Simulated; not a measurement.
Base system: Ag in the fcc (Cu type) structure (space group Fm-3m, No. 225; a = 4.148 Å; relaxed with 0.1 eV smearing). Axes: x, y, z lie along the cube axes.

The values are results of plane-wave PAW DFT at the PBE level (unnamed code 420 eV), without spin-orbit coupling, not measurements.

Strains are applied to the cell and any free atomic positions relax.

One change was made to it. Results:

The energy goes up by 9.0 meV/atom; the pressure goes from zero to -3.5 GPa.

Problem. Which change produced these results?
A. isotropic strain +1.46 %
B. isotropic strain −2.46 %
C. tensor shear ε_yz = −2.82 %
D. uniaxial strain ε_xx = +4.92 %
E. tensor shear ε_yz = −1.59 %

Solution. A, isotropic strain +1.46 %. For comparison, the energy relative to the base in the other runs: tensor shear ε_yz = −1.59 % gives +2.2 meV/atom; isotropic strain −2.46 % gives +31 meV/atom; tensor shear ε_yz = −2.82 % gives +7.2 meV/atom; uniaxial strain ε_xx = +4.92 % gives +13 meV/atom.

Stability against distortions was not tested.
